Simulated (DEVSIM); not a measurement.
Structure: Mo/ZrO2/p-GaAs capacitor, at 250 K.

| layer (left to right) | material | thickness (nm) | Na (cm⁻³) |
|---|---|---|---|
| 1 | ZrO2 | 22.0 | - |
| 2 | GaAs | 1200 | 2.7e17 |

Metal gate on the left, work function 4.6 eV. Fixed charge at the semiconductor interface 6.2e11 cm⁻² (in units of +e); no interface traps.

The device is made up for the run: typed textbook-type constants, with dimensions and the other settings drawn at random. Values at 300 K; Nc and Nv go as T^1.5, mobilities as T to minus their exponent, the gap by Varshni's rule with the affinity fixed.

| parameter | ZrO2 | GaAs |
|---|---|---|
| gap (eV) | 5.7 | 1.424 |
| affinity (eV) | 2.6 | 4.07 |
| permittivity | 25 | 12.9 |
| Nc (cm⁻³) | - | 4.7e17 |
| Nv (cm⁻³) | - | 9e18 |
| Varshni α (eV/K) | - | 0.000541 |
| Varshni β (K) | - | 204 |

DEVSIM, 1D Poisson equation in equilibrium, Boltzmann statistics, complete ionisation; no quantum confinement or tunnelling. Metal contacts follow the ideal Schottky-Mott rule: no Fermi-level pinning, no interface dipoles.

Base results: flat-band voltage (V) -0.95; minimum of the low-frequency capacitance (μF/cm²) 0.125.

Question: What follows from this one change: gate work function 4.6 → 4.3 eV?

Answer: flat-band voltage -0.95 → -1.25 V; minimum of the low-frequency capacitance little changed (0.125 μF/cm²).

Question: What follows from this one change: substrate doping 2.7e+17 → 5.4e+16 cm^-3?

Answer: flat-band voltage -0.95 → -0.91 V; minimum of the low-frequency capacitance 0.125 → 0.0619 μF/cm².
